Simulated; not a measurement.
Response to strain in TiAl

Start from TiAl (space group P4/mmm, No. 123; relaxed with 0.1 eV smearing).

```xyz
2
Lattice="2.8127 0.0000 0.0000 0.0000 2.8127 0.0000 0.0000 0.0000 4.0616" Properties=species:S:1:pos:R:3 pbc="T T T"
Ti     0.0000     0.0000     0.0000
Al     1.4064     1.4064     2.0308
```

Cartesian axes are those of the cell as printed.

Strains are applied to the cell and any free atomic positions relax.

The values are results of r2SCAN, no spin-orbit coupling, not measurements.

Candidates:
(a) uniaxial strain ε_zz = −0.50 %
(b) uniaxial strain ε_zz = −1.00 %
(c) uniaxial strain ε_zz = −1.50 %

Notes on the quantities. energy relative to the base: free energy F.

Task: Order them by energy relative to the base, highest first.

Result: (c) uniaxial strain ε_zz = −1.50 % (+2.1 meV/atom), (b) uniaxial strain ε_zz = −1.00 % (+0.9 meV/atom), (a) uniaxial strain ε_zz = −0.50 % (+0.2 meV/atom)

Stability against distortions was not tested. All final runs are without spin polarisation.
